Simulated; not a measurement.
C on monolayer 1H WS2, one in a 3x3 cell, energies for each (79.2 Å²). Energies are against an atom of graphite, without zero-point or thermal terms; each row is named by its start. All runs started without magnetic moments; spin-polarised states, which a lone C atom can favour and which could shift the energies and their order, weren't tried.

Host crystal: monolayer 1H WS2, with a band gap (PBE, scalar-relativistic without spin-orbit coupling).

The numbers are results of PBE (plane waves to 420 eV, PAW), not measurements.

Which site binds most strongly in these runs without moments?
A. bridge S-S (span 3.2 Å)
B. hollow S-S-S
C. top S
D. over W at depth 1.6 Å

C, top S. Adsorption energies: top S 6.02 eV; bridge S-S (span 3.2 Å) 6.18 eV; over W at depth 1.6 Å 6.25 eV; hollow S-S-S 7.28 eV.
